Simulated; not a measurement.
A periodic model of amorphous carbon (C64):

```
CELL_PARAMETERS angstrom
      8.26057     0.00000     0.00000
      0.00000     8.26057     0.00000
      0.00000     0.00000     8.26057
ATOMIC_POSITIONS crystal
  C  0.72092 0.74128 0.40025
  C  0.92766 0.49364 0.65481
  C  0.17316 0.03943 0.95960
  C  0.95000 0.56447 0.49262
  C  0.32773 0.62426 0.75975
  C  0.27402 0.09278 0.49651
  C  0.42241 0.20884 0.86761
  C  0.71924 0.74161 0.96938
  C  0.08619 0.65320 0.17381
  C  0.49094 0.90606 0.41868
  C  0.80981 0.30760 0.04917
  C  0.38674 0.03168 0.38291
  C  0.05472 0.46974 0.39844
  C  0.09677 0.33557 0.49228
  C  0.21450 0.24019 0.42636
  C  0.59735 0.99433 0.10452
  C  0.03866 0.07458 0.65388
  C  0.68603 0.18507 0.49323
  C  0.28025 0.45281 0.99346
  C  0.98991 0.90781 0.16094
  C  0.68461 0.50294 0.20326
  C  0.64815 0.57765 0.34765
  C  0.92585 0.98830 0.56581
  C  0.73295 0.58352 0.05906
  C  0.62306 0.69967 0.55364
  C  0.37633 0.37125 0.87342
  C  0.56333 0.16179 0.77871
  C  0.72070 0.33247 0.19820
  C  0.65156 0.90373 0.96655
  C  0.42327 0.47638 0.74259
  C  0.71792 0.03469 0.23903
  C  0.88532 0.03839 0.15704
  C  0.27820 0.26322 0.26216
  C  0.24920 0.61515 0.92493
  C  0.00199 0.83308 0.53114
  C  0.16546 0.83197 0.58367
  C  0.19263 0.00474 0.61362
  C  0.23199 0.39844 0.15860
  C  0.71129 0.76735 0.68529
  C  0.16567 0.72716 0.03104
  C  0.12147 0.50211 0.24114
  C  0.31571 0.73923 0.62304
  C  0.46015 0.78473 0.53500
  C  0.38419 0.13053 0.24245
  C  0.52829 0.41639 0.61661
  C  0.02872 0.21625 0.75465
  C  0.70032 0.93615 0.68204
  C  0.64477 0.00766 0.82104
  C  0.44677 0.05732 0.09883
  C  0.90826 0.72221 0.41914
  C  0.12048 0.89329 0.04140
  C  0.76783 0.68619 0.81406
  C  0.98251 0.75801 0.25207
  C  0.33684 0.08239 0.95938
  C  0.67392 0.91695 0.37855
  C  0.59547 0.53149 0.50194
  C  0.69855 0.20638 0.31927
  C  0.74335 0.01427 0.52804
  C  0.03675 0.15513 0.91927
  C  0.91131 0.16723 0.03811
  C  0.80958 0.45893 0.95767
  C  0.01798 0.34637 0.64936
  C  0.59814 0.25644 0.62843
  C  0.83910 0.52995 0.80010
```

These are PBE-D3(BJ), scalar-relativistic without spin-orbit coupling (plane waves to 420 eV, PAW) values and carry that method's errors. Neutral PBE cell, which sets geometry, pressure and energy: sampling: a 2×2×2 Γ-centred mesh; Fermi-Dirac width 0.05 eV; no spin polarisation.

Preparation: random packing, a CHGNet melt and quench, and a DFT relaxation. The hot cell started wider than the set density and was brought back towards it in steps. It is the lowest in DFT energy of 2 quenches. It is a model cell: composition and starting density were chosen by hand, and all elements were melted together. The geometry includes D3(BJ) dispersion. Its density started from a set value of 2.36 and ended at 2.26 g/cm³. The simulated quench (nominally 410 K/ps over its main leg) is rapid and tends to freeze in more defects than a deposited or slowly cooled glass has. A cell of this size samples the disorder only roughly. The volume was free in the relaxation, at fixed shape.

Task: Give the pressure, the energy against reference phases and the spacing of the highest filled and lowest empty levels.

Result: 
The pressure on a 2×2×2 Γ-centred mesh comes out as -0.02 GPa. The largest force and stress component on that mesh (the relaxation ran on one k-point at (1/4, 1/4, 1/4)) is 0.48 eV/Å and 7.1 GPa. The energy relative to graphite (lowest mix at this level among the phases computed, not always the ambient ones) is 0.533 eV/atom. The gap on a 2×2×2 Γ-centred mesh (PBE) comes out as within the smearing (under twice its width).

The levels at the Fermi energy are partly filled. A closed spacing in one fast-quenched cell at PBE doesn't show the material to be a metal.

Neighbours within C-C 1.74 Å count as bonded.
